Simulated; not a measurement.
# AlV4C3, pressure series

Start from AlV4C3 (space group P6_3/mmc, No. 194; a = 2.8907 Å, c = 22.5737 Å; a cell from a computed database, its experimental status unchecked).

Cell and atoms are relaxed at each pressure.

Level of theory: DFT with PBEsol, PAW potentials and a 420 eV plane-wave cutoff, no SOC.

```csv
pressure (GPa),volume per atom (Å³/atom)
-2,10.299
0,10.210
0.3,10.196
0.7,10.179
1.5,?
3,10.083
5,10.003
7.5,9.907
10,9.816
```

Problem. Fit the third-order Birch–Murnaghan form P(V) = (3B₀/2)[(V₀/V)^(7/3) − (V₀/V)^(5/3)]·[1 + (3/4)(B₀′ − 4)((V₀/V)^(2/3) − 1)] (squares taken in P) to the rows shown and predict the withheld row.

Solution. Least squares on the printed values gives V₀ = 10.210 Å³/atom, B₀ = 234 GPa, B₀′ = 4.3; this predicts 10.145 Å³/atom, and the run gives 10.145 Å³/atom, in agreement.

Load acts through the strain it causes; cell and atoms are relaxed under it. Stability against distortions was not tested. No other phases were tried under pressure. Starting moments died away, wholly or in part, for the base; another magnetic solution may exist. The final runs are not spin-polarised.
